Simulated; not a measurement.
```
Ag
1.0
    2.93034     0.00000     0.00000
   -1.46517     2.53775     0.00000
    0.00000     0.00000    19.22651
Ag
8
Direct
  0.00000   0.00000   0.00000
  0.66667   0.33333   0.12487
  0.33333   0.66667   0.24972
  0.66667   0.33333   0.37487
  0.33333   0.66667   0.50000
  0.66667   0.33333   0.62513
  0.33333   0.66667   0.75028
  0.66667   0.33333   0.87513
```

Calculation: PBE (plane waves to 420 eV, PAW). No spin–orbit coupling. Its k-point mesh 27×27×6, Fermi–Dirac width 0.1 eV.

Q: Which polytype is this, and how does it compare with the cubic form?

A: Ag 8H (hchhhhhc), stacking ACBCBCBC, hexagonality 75 %, space group P-6m2 (a stacking that need not occur in nature); +3 meV/atom against 3C, layer spacing over a = 0.8201 (ideal 0.8165).
